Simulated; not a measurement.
HgF2: strain along the normal

HgF2 (fluorite, Fm-3m, 14.160 Å³/atom and stress up to 0.01 GPa in the relaxed cell) under an equal strain ε in the (001) plane with the normal axis free, as in a coherent film. PBEsol in a plane-wave DFT program (PAW, default set), 420 eV, 10×10×10 Γ-centred mesh, Fermi-Dirac smearing 0.05 eV; ions are relaxed, or left where forces stay under 0.02 eV/Å, within the symmetry of each cell.

Here s stands for strain and y for normal strain.

| strain (%) | normal strain (%) |
|---|---|
| -1.50 | 1.54 |
| -1.00 | 1.02 |
| -0.50 | 0.51 |
| 0.00 | 0.00 |
| 0.50 | -0.48 |
| 1.00 | -0.96 |
| 1.50 | -1.42 |
| 3.00 | ? |

Fit y of the 7 rows that show it with a straight line. Means: s 0, y 0.030. About the means, the sum of products is -6.9150 and the sum of squares of s is 7.0000; the slope is their ratio. Least squares gives y = 0.030 - 0.9879·s. Residuals (row less fit): 0.028, 0.002, -0.014, -0.030, -0.016, -0.002, 0.032; standard error 0.025 (degrees of freedom: 5). The slope, -0.988 ± 0.010, is the elastic response of the normal axis, −2C12/C11 for this plane.

**Question.** What does the fit predict for y at s = 3.00, and how far is the calculated value from it?

**Answer.** y = 0.030 - 0.9879 × 3.0 = -2.934%. The calculation gives -2.73%, 0.204% above the prediction (4.8 % of the range of y in the table). The row lies outside the fitted rows, so this is an extrapolation. From the scatter of the fitted rows alone, a prediction at this place has a standard error of 0.039%, so the miss is 5.2 times that.

A polynomial of degree 2 through the 12 other runs of the series gives -2.73 there, so most of the miss is curvature that the fit leaves out. The start is a measured cell from the literature; how it stands against other phases or cation orders wasn't checked. Spin-orbit coupling is left out, which can shift these values for the heavy elements here. Rows are the converged runs of the series near zero and its far end, less any whose ions stayed unrelaxed beside relaxed ones; series whose fitted rows scatter by over a few per cent of the range, as at a crossing or softening among them, aren't shown in this form. Most that stay on the fit to the last digits aren't either.
